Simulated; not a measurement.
Worked example: self-consistent single point of a (001) slab of Ba(MgSb)2 (cut from a parent of space group no. 164; 5 atoms in the cell) in the unnamed code.

Method: PBEsol, default PAW files made with PBE (plane waves; the unnamed code).

```yaml
crystal:
  lattice:
    - [4.78414, 0.00000, 0.00000]
    - [-2.39207, 4.14319, 0.00000]
    - [0.00000, 0.00000, 20.16310]
  atoms:
    - { symbol: Ba, position: [0.00000, 0.00000, 0.50000] }
    - { symbol: Mg, position: [0.66667, 0.33333, 0.65283] }
    - { symbol: Mg, position: [0.33333, 0.66667, 0.34717] }
    - { symbol: Sb, position: [0.66667, 0.33333, 0.39065] }
    - { symbol: Sb, position: [0.33333, 0.66667, 0.60935] }
```

Reference input (self-consistent single point, DFT, PBEsol, plane waves, default PAW files made with PBE): basis.ecutwfc = 30.9 Ry; kpoints.mp_grid.grid = 6 6 1; hamiltonian.xc = pbesol; hamiltonian.pseudopotentials = {kind: paw} (the program's default PAW files); scf.occupations.method = fermi_dirac; scf.occupations.width = 0.0037 Ry. This run's input differs from it in these lines:

Unnamed-code input:
```diff
@@ -15,3 +15,3 @@
 kpoints:
-  mp_grid: { grid: [6, 6, 1] }
+  mp_grid: { grid: [7, 7, 1] }
 hamiltonian:
```

Output, abridged:

```
SCF iter   1: F=—  HF=-22505.196348 eV  |F-HF|=—  |Δ(HF+E_count)|=         —  Δρ=2.07e-3  dr2=2.18e-2  ethr=1.77e-3  ⟨swp⟩=12.9  Hψ=1597  notcnv=0
all-band conjugate gradients solve this SCF's bands
preconditioner: auto → Resta (q_TF=auto, 1.989 Å⁻¹)
SCF iter   2: F=—  HF=-22505.196852 eV  |F-HF|=—  |Δ(HF+E_count)|=   5.04e-4  Δρ=1.08e-3  dr2=7.64e-3  ethr=3.64e-5  ⟨swp⟩=2.4  Hψ=588  notcnv=0  defer=3
   [... lines left out ...]
SCF iter   5: F=—  HF=-22505.197402 eV  |F-HF|=—  |Δ(HF+E_count)|=   4.25e-6  Δρ=5.42e-5  dr2=6.17e-5  ethr=2.83e-7  ⟨swp⟩=2.0  Hψ=522  notcnv=0  defer=3
SCF iter   6: F=—  HF=-22505.197501 eV  |F-HF|=—  |Δ(HF+E_count)|=   9.87e-5  Δρ=1.77e-5  dr2=6.18e-6  ethr=1.03e-7  ⟨swp⟩=2.0  Hψ=369  notcnv=0  defer=3
SCF iter   7: F=—  HF=-22505.197502 eV  |F-HF|=—  |Δ(HF+E_count)|=   5.68e-7  Δρ=3.52e-6  dr2=1.39e-7  ethr=1.03e-8  ⟨swp⟩=2.0  Hψ=428  notcnv=0  defer=3
SCF iter   8: F=-22505.197502 eV  HF=-22505.197502 eV  |F-HF|=2.16e-9  |Δ(HF+E_count)|=   8.82e-8  Δρ=9.38e-7  dr2=1.03e-8  ethr=1.67e-10  ⟨swp⟩=10.1  Hψ=1469  notcnv=0
SCF 1 converged in 8 iterations: F = -22505.197502 eV  dr2 = 1.03e-8
Free energy (F): -22505.197502 eV
Internal energy: -22505.197496 eV  (E = F + TS)
E sigma→0 (E₀):  -22505.197499 eV
Entropy (-TS):   -0.000006 eV (-0.001 meV/atom)
Fermi energy:    1.103195 eV
--- Forces (eV/Å), atoms counted from 1 ---
  atom   1  Ba    -0.00000000     0.00000000     0.00000000
  atom   2  Mg    -0.00000000     0.00000000    -0.67440379
  atom   3  Mg     0.00000000    -0.00000000     0.67440379
  atom   4  Sb    -0.00000000     0.00000000    -0.49957961
  atom   5  Sb     0.00000000    -0.00000000     0.49957961
--- Stress (GPa, compression-positive) ---
       -1.071743       0.000000      -0.000000
        0.000000      -1.071743       0.000000
       -0.000000       0.000000      -0.783135
  P = ⅓ Tr σ = -0.9755 GPa (-9.755 kbar)
  The stress holds the Pulay correction. Without it, at fixed plane waves, as pw.x and ABINIT print it: P = -0.9807 GPa
```

The run converged in 8 iterations. Against the reference run the free energy falls by 1.2 meV/atom, the largest force hardly changes (0.676 to 0.674 eV/Å) and the gap on the mesh moves little (0.940 to 0.941 eV).

The starting cell comes from a database of computed structures (which also holds hypothetical and non-ambient phases and stackings), without a prior relaxation at this level. The slab is cut from that crystal, and its faces are unrelaxed. Its lattice was rescaled by up to half a per cent. Spin-orbit coupling is off.
